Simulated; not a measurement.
Take SnO in the litharge type structure (space group P4/nmm, No. 129; a = 3.793 Å, c = 4.764 Å; layered, stacked along the Cartesian z axis) as the base. Axes: x, y, z lie along a, b, c of the conventional cell.

All numbers come from r2SCAN+rVV10/PAW, scalar-relativistic without spin-orbit coupling.

Before the change:

- Pressure: 0.0 GPa
- Volume per atom: 17.14 Å³
- Band gap: 0.009 eV (nearly closed)

One thing is altered: biaxial strain −0.49 %, plane normal [001], relaxed out of plane (Cartesian); in-plane vectors clamped, the third vector and the atoms free.

### Question
What happens to the pressure?

### Answer
The pressure (mean of the normal stresses, compression positive) goes from zero to 0.6 GPa.

### Question
What does the calculation give for the volume per atom after the change?

### Answer
The volume per atom shrinks by 0.12 Å³ (17.14 Å³ → 17.02 Å³).

### Question
What does the calculation give for the band gap after the change?

### Answer
The band gap closes (0.009 eV → zero): the highest filled and lowest empty bands now overlap by about 0.09 eV.

A case with no gap was solved on a k-mesh chosen for an insulator, which is coarse for it. Whether these cells are dynamically stable was not tested. The final runs are not spin-polarised. A zero or small gap of SnO can be the functional's error rather than a property of the material.
